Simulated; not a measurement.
Levels about the gap of amorphous Ge$_{22}$O$_{40}$ (62 atoms in a cell of 1030 Å³, 3.61 g/cm³; zone centre alone, so wide bands show as single levels with stretches between that a denser mesh fills), at the geometry that PBE relaxed, where it gives 0.0 GPa on a denser mesh. The participation number counts the atoms over which a state spreads; weights are charges in smoothed Voronoi cells. The levels come from a single point, so bond lengths are those of that geometry. Method of the levels: r2SCAN, scalar-relativistic without spin-orbit coupling. Sampling: the zone centre alone; Fermi-Dirac width 0.01 eV; collinear spin, started from moments on atoms (the moments died out). The usual formal charges leave 8 electrons over, so the level spacing at the Fermi energy parts defect or band states and needn't be the band gap. At PBE the levels at the filled edge of the gap are localised (band-tail or defect states), and the nearest spread-out levels lie 2.7 eV apart at the zone centre.

The cell was made by melting and quenching with the CHGNet potential and then relaxed with DFT. O atoms were pushed apart under 1.9 Å during the dynamics, to hinder bonds among them. The hot cell started wider than the set density and was brought back towards it in steps. It is the lowest in DFT energy of 2 quenches. It is a model cell: composition and starting density were chosen by hand, and all elements were melted together. No dispersion term was used. Its density started from a set value of 3.98 and ended at 3.61 g/cm³. Cooling (nominally 170 K/ps over its main leg) ran many orders faster than in experiment, which tends to leave more defects and strain. A cell of this size samples the disorder only roughly. Volume and shape were free in the relaxation.

```json
[
 {"E - E(highest filled), eV": "-0.82", "filling": "filled", "spin": "dn", "participation number": "9.9", "largest on": "Ge, 2 neighbours", "weight O": "0.56", "weight Ge": "0.44"},
 {"E - E(highest filled), eV": "-0.40", "filling": "filled", "spin": "up", "participation number": "11.4", "largest on": "Ge, 2 neighbours", "weight O": "0.54", "weight Ge": "0.46"},
 {"E - E(highest filled), eV": "-0.40", "filling": "filled", "spin": "dn", "participation number": "11.4", "largest on": "Ge, 2 neighbours", "weight O": "0.54", "weight Ge": "0.46"},
 {"E - E(highest filled), eV": "-0.18", "filling": "filled", "spin": "up", "participation number": "5.1", "largest on": "Ge, 2 neighbours", "weight O": "0.53", "weight Ge": "0.47"},
 {"E - E(highest filled), eV": "-0.18", "filling": "filled", "spin": "dn", "participation number": "5.1", "largest on": "Ge, 2 neighbours", "weight O": "0.53", "weight Ge": "0.47"},
 {"E - E(highest filled), eV": "0.00", "filling": "filled", "spin": "up", "participation number": "7.1", "largest on": "Ge, 2 neighbours", "weight O": "0.53", "weight Ge": "0.47"},
 {"E - E(highest filled), eV": "0.00", "filling": "filled", "spin": "dn", "participation number": "7.1", "largest on": "Ge, 2 neighbours", "weight O": "0.53", "weight Ge": "0.47"},
 {"E - E(highest filled), eV": "2.77", "filling": "empty", "spin": "dn", "participation number": "50.3", "largest on": "Ge, 4 neighbours", "weight O": "0.59", "weight Ge": "0.41"},
 {"E - E(highest filled), eV": "2.77", "filling": "empty", "spin": "up", "participation number": "50.3", "largest on": "Ge, 4 neighbours", "weight O": "0.59", "weight Ge": "0.41"},
 {"E - E(highest filled), eV": "3.50", "filling": "empty", "spin": "dn", "participation number": "27.8", "largest on": "Ge, 2 neighbours", "weight O": "0.49", "weight Ge": "0.51"},
 {"E - E(highest filled), eV": "3.50", "filling": "empty", "spin": "up", "participation number": "27.8", "largest on": "Ge, 2 neighbours", "weight O": "0.49", "weight Ge": "0.51"},
 {"E - E(highest filled), eV": "3.78", "filling": "empty", "spin": "dn", "participation number": "22.1", "largest on": "Ge, 2 neighbours", "weight O": "0.53", "weight Ge": "0.47"},
 {"E - E(highest filled), eV": "3.78", "filling": "empty", "spin": "up", "participation number": "22.1", "largest on": "Ge, 2 neighbours", "weight O": "0.53", "weight Ge": "0.47"},
 {"E - E(highest filled), eV": "4.01", "filling": "empty", "spin": "dn", "participation number": "33.8", "largest on": "Ge, 4 neighbours", "weight O": "0.55", "weight Ge": "0.45"}
]
```

Most localised among these is the filled level at -0.18 eV, on a Ge atom, which has 2 neighbours (O 1.84 Å, O 1.90 Å).
